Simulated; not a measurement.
A structure of tetragonal ZrO2 with one O vacancy, 48 sites off equilibrium:

```xyz
47
Lattice="7.2421 7.2421 0.0000 -7.2421 7.2421 0.0000 0.0000 0.0000 5.2829" Properties=species:S:1:pos:R:3 pbc="T T T"
Zr    -1.8105     5.5404     2.7242
Zr    -1.8105     9.0849     2.6273
Zr     1.9177     1.8213     2.6628
Zr     1.9177     5.4208     2.6628
Zr     1.7033     9.0633     2.6628
Zr    -5.5388     5.4208     2.6628
Zr     5.4316     5.3993     2.6273
Zr    -1.8105     1.7017     2.7242
Zr    -3.7352     3.6210    -0.1464
Zr    -3.6190     7.1658     0.0378
Zr    -0.0021     0.0763     0.0378
Zr     0.1141     3.6210    -0.1464
Zr    -0.0021     7.1658     0.0378
Zr    -0.0371    10.8631     0.0303
Zr     3.6581     3.6211     0.0303
Zr     3.6231     7.3184     0.0378
O     -1.8105     7.3075     1.5868
O     -5.4316     7.2421     1.5839
O      1.7789     3.6210     1.5042
O      1.8105     7.2421     1.5839
O      1.8421    10.8631     1.5042
O     -1.8105    10.8631     1.5280
O      5.4316     7.1767     1.5868
O     -1.8105     3.6210     4.1270
O     -1.8105     7.0972     4.2374
O     -5.4316     7.2421     4.2702
O      1.9349     3.6210     4.1224
O      1.8105     7.2421     4.2702
O      1.6862    10.8631     4.1224
O     -1.8105    10.8631     4.1774
O      5.4316     7.3870     4.2374
O     -3.3204     5.2852     1.0631
O     -3.6323     9.0498     1.0675
O     -0.3006     1.9569     1.0631
O     -0.3006     5.2852     1.0631
O      0.0113     9.0498     1.0675
O      0.0113    12.6765     1.0675
O      3.6098     5.4344     1.0675
O      3.9217     9.1990     1.0631
O     -3.7094     5.4279     3.7047
O     -3.5650     8.9636     3.7445
O      0.0884     1.8142     3.7047
O      0.0884     5.4279     3.7047
O     -0.0561     8.9636     3.7445
O     -0.0561    12.7627     3.7445
O      3.6772     5.5206     3.7445
O      3.5327     9.0563     3.7047
```

Method: PBE (plane waves to 420 eV, PAW). Scalar-relativistic, without spin–orbit coupling. Its k-point mesh 2×2×4, Fermi–Dirac width 0.01 eV.

What forces act on the atoms (eV/Å, in the order given), and what is the pressure?


| atom | Fx | Fy | Fz |
|---|---|---|---|
| Zr1 | 0.000 | -1.282 | -0.462 |
| Zr2 | 0.000 | -0.431 | 0.013 |
| Zr3 | -0.145 | -0.063 | -0.010 |
| Zr4 | -0.145 | 0.063 | -0.010 |
| Zr5 | 0.145 | -0.063 | -0.010 |
| Zr6 | 0.145 | 0.063 | -0.010 |
| Zr7 | 0.000 | 0.431 | 0.013 |
| Zr8 | 0.000 | 1.282 | -0.462 |
| Zr9 | 1.387 | 0.000 | 0.602 |
| Zr10 | 0.364 | -0.249 | -0.041 |
| Zr11 | -0.364 | 0.249 | -0.041 |
| Zr12 | -1.387 | 0.000 | 0.602 |
| Zr13 | -0.364 | -0.249 | -0.041 |
| Zr14 | 0.090 | 0.000 | -0.014 |
| Zr15 | -0.090 | 0.000 | -0.014 |
| Zr16 | 0.364 | 0.249 | -0.041 |
| O17 | 0.000 | 0.271 | 0.255 |
| O18 | 0.000 | 0.000 | 0.250 |
| O19 | 0.108 | 0.000 | 0.117 |
| O20 | 0.000 | 0.000 | 0.250 |
| O21 | -0.108 | 0.000 | 0.117 |
| O22 | 0.000 | 0.000 | 0.212 |
| O23 | 0.000 | -0.271 | 0.255 |
| O24 | 0.000 | 0.000 | 0.594 |
| O25 | 0.000 | 0.231 | 0.279 |
| O26 | 0.000 | 0.000 | 0.066 |
| O27 | 0.048 | 0.000 | 0.029 |
| O28 | 0.000 | 0.000 | 0.066 |
| O29 | -0.048 | 0.000 | 0.029 |
| O30 | 0.000 | 0.000 | 0.139 |
| O31 | 0.000 | -0.231 | 0.279 |
| O32 | -0.625 | 0.421 | -0.428 |
| O33 | -0.043 | 0.174 | 0.074 |
| O34 | 0.625 | -0.421 | -0.428 |
| O35 | 0.625 | 0.421 | -0.428 |
| O36 | 0.043 | 0.174 | 0.074 |
| O37 | 0.043 | -0.174 | 0.074 |
| O38 | -0.043 | -0.174 | 0.074 |
| O39 | -0.625 | -0.421 | -0.428 |
| O40 | -0.312 | -0.078 | -0.085 |
| O41 | -0.061 | 0.094 | -0.313 |
| O42 | 0.312 | 0.078 | -0.085 |
| O43 | 0.312 | -0.078 | -0.085 |
| O44 | 0.061 | 0.094 | -0.313 |
| O45 | 0.061 | -0.094 | -0.313 |
| O46 | -0.061 | -0.094 | -0.313 |
| O47 | -0.312 | 0.078 | -0.085 |

Pressure: -1.84 GPa.
